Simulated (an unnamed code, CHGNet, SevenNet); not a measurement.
PbI2 (R-3m, No. 166, 6 atoms in the primitive cell; a and c are those of the hexagonal cell of 18 atoms; start COD 9009143): properties by level of theory

```
level (code)     lattice parameter a (Å)  c axis length (Å)
---------------  -----------------------  -----------------
CHGNet 0.3.0                       4.648             47.589
CHGNet-r²SCAN                      4.595             45.003
SevenNet-0                         4.677             47.621
SevenNet-l3i5                      4.679             47.561
PBEsol (unnamed code)                    4.540             42.601
```

Caveats: the c axis is longer than PBEsol's mainly because the gaps between the layers are wider, and PBE, on which these potentials were mostly trained, lacks the dispersion that binds the layers (CHGNet 0.3.0, SevenNet-0, SevenNet-l3i5); the relaxation could not lower the start's symmetry, so the cell can be a saddle point above a distorted one (CHGNet 0.3.0, CHGNet-r²SCAN, SevenNet-0, SevenNet-l3i5). The unnamed code's density-functional and Hartree–Fock values are scalar-relativistic unless marked +SOC, with PAW data made under PBE.

The computed numbers hold no vibrational or temperature effects.

The unnamed code is a first-principles code.
